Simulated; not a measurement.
**WS2, thickness series**

Consider WS2 in the 2H-MoS2 type structure (space group P6_3/mmc, No. 194; a = 3.115 Å, c = 11.773 Å; layered, stacked along the Cartesian z axis).

Free-standing slabs (3 atom(s) a layer) normal to the stacking axis with 15 Å of vacuum; in-plane cell relaxed.

Method: plane-wave PAW DFT at the PBEsol-D3(BJ) level (unnamed code 420 eV), no SOC.

```csv
variant,smallest direct gap,gap character,thickness between the outermost nuclei
base,1.92 eV,–,–
1 layer,2.04 eV,"indirect, K → K–Γ (50 % along)",3.14 Å
2 layers,1.99 eV,"indirect, Γ → K–Γ (50 % along)",9.04 Å
3 layers,1.95 eV,"indirect, Γ → K–Γ (50 % along)",14.93 Å
4 layers,1.94 eV,"indirect, Γ → K–Γ (50 % along)",20.82 Å
```

Spin-orbit coupling, missing from the scalar runs, can matter with W. Whether these cells are dynamically stable was not tested. k-point labels follow each cell's own Brillouin zone.
